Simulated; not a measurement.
An input (PBEsol (PAW, no SOC)):

Input:
```yaml
crystal:
  lattice:
    - [-1.545256163, 1.545256163, 1.545256163]
    - [1.545256163, -1.545256163, 1.545256163]
    - [1.545256163, 1.545256163, -1.545256163]
  atoms:
    - { symbol: W, position: [0, 0, 0] }
basis: { ecutwfc: 420, ecutrho_ratio: 4, xc_grid: 2, fft_grid_basis: typed }
kpoints: { mp_grid: { grid: [21, 21, 21] } }
hamiltonian:
  xc: pbesol
  dispersion: none
  pseudopotentials: { kind: paw }
scf: { occupations: { method: fermi_dirac, width: 0.05 } }
relax: { f_tol: 0.01, max_steps: 60, cell: { stress_tol: 0.02, p_target: 30 } }
output: { forces: true, stress: true }
checkpoint: { write: state.ck, write_every: 1000 }
```

**Question.** Which symmetry and how many k-points will the program report, and about how many plane waves at Γ?

**Answer.** Space group Im-3m (ITA 229) with 48 operations, k-points 286 of 9261, and 321 plane waves at Γ.

Load acts through the strain it causes; cell and atoms are relaxed under it. Stability against distortions was not tested. No other phases were tried under pressure. All final runs are without spin polarisation. The cell was made from W in the bcc (W type) structure (space group Im-3m, No. 229) by this change: pressure 30 GPa.
